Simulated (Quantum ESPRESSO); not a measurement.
**Several settings converged on BaAlSiH (P3m1, 4 atoms in the cell)**

```
BaAlSiH
1.0
    4.31256     0.00000     0.00000
   -2.15628     3.73479     0.00000
    0.00000     0.00000     5.23624
Ba Al Si H
1 1 1 1
Direct
  0.00000   0.00000   0.00999
  0.66667   0.33333   0.46525
  0.33333   0.66667   0.54231
  0.66667   0.33333   0.13491
```

Base method: PBEsol, PseudoDojo standard norm-conserving (PBESOL) pseudopotentials (plane waves; Quantum ESPRESSO).

Base settings: ecutwfc = 75 Ry; occupations = smearing; smearing = fd; degauss = 0.00147 Ry; potentials = {Ba: Ba.upf, Al: Al.upf, Si: Si.upf, H: H.upf}; K_POINTS = automatic 5 5 3 0 0 0; conv_thr = 1e-10 Ry; mixing_beta = 0.5.

The count of work is k-points × plane waves × bands × iterations; it is no time. 

**Shifted k-point meshes**

Only quantities that move along the ladder and can be compared are tabulated.

```csv
K_POINTS,free energy less the last step's (meV/atom),pressure (GPa),largest difference of a force vector from the last step's (eV/Å),count of work / last
automatic 2 2 1 1 1 1,-143.34,-0.59,0.140,0.0022
automatic 3 3 2 1 1 1,-12.51,-1.48,0.057,0.0065
automatic 5 5 4 1 1 1,-1.60,-1.47,0.006,0.032
automatic 6 6 5 1 1 1,-0.56,-1.47,0.004,0.059
automatic 8 8 6 1 1 1,-0.08,-1.47,0.001,0.12
automatic 9 9 7 1 1 1,-0.03,-1.47,0.000,0.17
automatic 11 11 8 1 1 1,-0.01,-1.47,0.000,0.29
automatic 14 14 10 1 1 1,0.00,-1.47,0.000,0.57
automatic 17 17 12 1 1 1,0.00,-1.47,0.000,1.0
```

Coarsest K_POINTS that holds the pressure within 0.05 GPa of the last step, with all finer ones: automatic 3 3 2 1 1 1, at 0.0065 of the last step's count of work; the step before is off by 0.89 GPa.

Coarsest K_POINTS that holds the forces within 0.01 eV/Å of the last step, with all finer ones: automatic 5 5 4 1 1 1, at 0.032 of the last step's count of work; the step before is off by 0.057 eV/Å.

Coarsest K_POINTS that holds the free energy within 1 meV/atom of the last step, with all finer ones: automatic 6 6 5 1 1 1, at 0.059 of the last step's count of work; the step before is off by 1.6 meV/atom.

**The width of Fermi-Dirac smearing**

The mesh stays at the base's, so the ladder's end is converged at best in this setting alone.

Only quantities that move along the ladder and can be compared are tabulated.

| degauss | free energy less the last step's (meV/atom) | pressure (GPa) | largest difference of a force vector from the last step's (eV/Å) |
|---|---|---|---|
| 0.073499 Ry | -476.95 | 1.27 | 0.163 |
| 0.036749 Ry | -74.05 | -0.91 | 0.122 |
| 0.0147 Ry | -2.43 | -1.45 | 0.020 |
| 0.0073499 Ry | 0.00 | -1.48 | 0.000 |

Widest degauss that holds the forces within 0.01 eV/Å: not settled: the last two steps still differ by 0.020 eV/Å, over half the tolerance, so the ladder does not show it.

Widest degauss that holds the free energy within 5 meV/atom of the last step, with all finer ones: 0.0147 Ry; the step before is off by 74 meV/atom.

Widest degauss that holds the pressure within 0.5 GPa of the last step, with all finer ones: 0.0147 Ry; the step before is off by 0.56 GPa.

On the base run: the starting cell comes from a database of computed structures (which also holds hypothetical and non-ambient phases and stackings), without a prior relaxation at this level. Its lattice was rescaled by up to half a per cent. One atom was moved a little off its site on purpose.
